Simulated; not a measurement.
The reference is HfGe$_{2}$ (space group Cmcm, No. 63; a = 3.781 Å, b = 14.744 Å, c = 3.747 Å).

Computed with PBEsol, spin-orbit coupling left out, earlier PAW set.

Before the change:

```
Quantity    Value
--------  -------
Pressure  0.0 GPa
Band gap     zero
```

One thing is altered: the cell is scaled by 0.9680 in all directions, atoms relaxed at fixed cell.

**Question.** How does this affect the pressure?

**Answer.** The pressure (mean of the normal stresses, compression positive) goes from zero to 14.9 GPa.

**Question.** What does the calculation give for the energy relative to the base after the change?

**Answer.** The energy increases by 69 meV/atom.

**Question.** Estimate the effect on the band gap.

**Answer.** The band gap is still zero.

The cells carry an imposed strain or load. Stability against distortions was not tested. All final runs are without spin polarisation.
